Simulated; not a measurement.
A 33-atom cell of Cl interstitial in fcc Pt, charge 0, off equilibrium (a step of a relaxation). The numbers are results of PBE, PAW (plane waves to 420 eV), not measurements. 6×6×6 shifted k-points, no spin polarisation. The relaxation began from host sites. No random moves were made, so the site's symmetry is held. Other starts of this defect can end lower.

```
33
Lattice="7.940 0.000 0.000 0.000 7.940 0.000 0.000 0.000 7.940" Properties=species:S:1:pos:R:3 pbc="T T T"
Pt    -0.006    -0.006    -0.015
Pt    -0.194     2.179     1.791
Pt     2.179    -0.194     1.791
Pt     1.991     1.991    -0.015
Pt    -0.194    -0.194     4.164
Pt    -0.006     1.991     5.970
Pt     1.991    -0.006     5.970
Pt     2.179     2.179     4.164
Pt    -0.023     4.047    -0.077
Pt    -0.006     5.940     1.979
Pt     1.991     3.985     1.979
Pt     2.008     5.878    -0.077
Pt    -0.006     3.985     3.976
Pt    -0.023     5.878     6.032
Pt     2.008     4.047     6.032
Pt     1.991     5.940     3.976
Pt     4.047    -0.023    -0.077
Pt     3.985     1.991     1.979
Pt     5.940    -0.006     1.979
Pt     5.878     2.008    -0.077
Pt     3.985    -0.006     3.976
Pt     4.047     2.008     6.032
Pt     5.878    -0.023     6.032
Pt     5.940     1.991     3.976
Pt     3.971     3.971    -0.001
Pt     4.047     5.878     1.962
Pt     5.878     4.047     1.962
Pt     5.954     5.954    -0.001
Pt     4.047     4.047     3.993
Pt     3.971     5.954     5.956
Pt     5.954     3.971     5.956
Pt     5.878     5.878     3.993
Cl     0.993     0.993     2.978
```

### Question
Which atoms (counted from 1) feel the largest forces, and how much energy is released by the end of this relaxation?

### Answer

```csv
atom,Fx,Fy,Fz,size (eV/Å)
Pt2,-1.42,1.42,-1.42,2.46
Pt3,1.42,-1.42,-1.42,2.46
Pt8,1.42,1.42,1.42,2.46
Pt5,-1.42,-1.42,1.42,2.46
```
Relaxation lowers the energy by 0.44 eV.
